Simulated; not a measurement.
The starting structures come from a database of crystals and need not be the phases stable at ambient conditions.

Tunnelling through a barrier is set by its complex band structure: the current falls as exp(−2κd) with the smallest κ.

Input:

```yaml
crystal:
  lattice:
    - [3.94449, 0.00000, 0.00000]
    - [0.00000, 5.32500, 0.00000]
    - [0.00000, 0.00000, 5.32500]
  atoms:
    - { symbol: W, position: [0.06518, 0.00000, 0.50000] }
    - { symbol: W, position: [0.93482, 0.50000, 0.00000] }
    - { symbol: O, position: [0.51082, 0.00000, 0.50000] }
    - { symbol: O, position: [0.48918, 0.50000, 0.00000] }
    - { symbol: O, position: [0.00000, 0.25000, 0.25000] }
    - { symbol: O, position: [0.00000, 0.75000, 0.25000] }
    - { symbol: O, position: [0.00000, 0.75000, 0.75000] }
    - { symbol: O, position: [0.00000, 0.25000, 0.75000] }
```

Space group of this cell: P4/nmm. The cell is taken as given; by PBEsol its mean pressure is -1.6 GPa.

Transport runs along the normal of the first two printed cell vectors, the (100) plane of the conventional cell.

The gap is the functional's own, uncorrected, and κ follows it; spin-orbit coupling is left out. Mid-gap values are interpolated between the computed energies.

Problem. Predict the band gap and the smallest decay constant κ at mid-gap from PBEsol.

Solution. Gap 0.56 eV on a 8×6×6 mesh; κ = 0.099 1/Å, at the zone centre.
